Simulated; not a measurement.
# 3 layers of ZrS2, started at parallel, shifted by (1/3,2/3) (ZrS2 octahedral (1T); facing atoms over hollows or bridges)

Method: PBE+D3(BJ) (plane waves to 420 eV, PAW). Spin–orbit coupling is left out; PBE gaps are too small against experiment. Its k-point mesh 9×9×1, Fermi–Dirac width 0.01 eV. A dipole correction is on.

The gap between facing atomic planes comes out as 2.98, 2.98 Å and the step of the vacuum level across the stack (top less bottom) comes out as 0.00 eV. The PBE gap over the mesh and listed points off it comes out as 0.87 eV, indirect (lowest direct gap 1.63 eV) and the valence and conduction edges under the vacuum level of the lower face is 6.38 and 5.51 eV.

```yaml
crystal:
  lattice:
    - [3.64892, 0.00000, 0.00000]
    - [-1.82446, 3.16006, 0.00000]
    - [0.00000, 0.00000, 32.90000]
  atoms:
    - { symbol: S, position: [0.66667, 0.33333, 0.27681] }
    - { symbol: Zr, position: [0.00000, 0.00000, 0.32112] }
    - { symbol: S, position: [0.33333, 0.66667, 0.36533] }
    - { symbol: S, position: [0.00000, 0.00000, 0.45582] }
    - { symbol: Zr, position: [0.33333, 0.66667, 0.50002] }
    - { symbol: S, position: [0.66667, 0.33333, 0.54421] }
    - { symbol: S, position: [0.33333, 0.66667, 0.63466] }
    - { symbol: Zr, position: [0.66667, 0.33333, 0.67886] }
    - { symbol: S, position: [0.00000, 0.00000, 0.72318] }
```
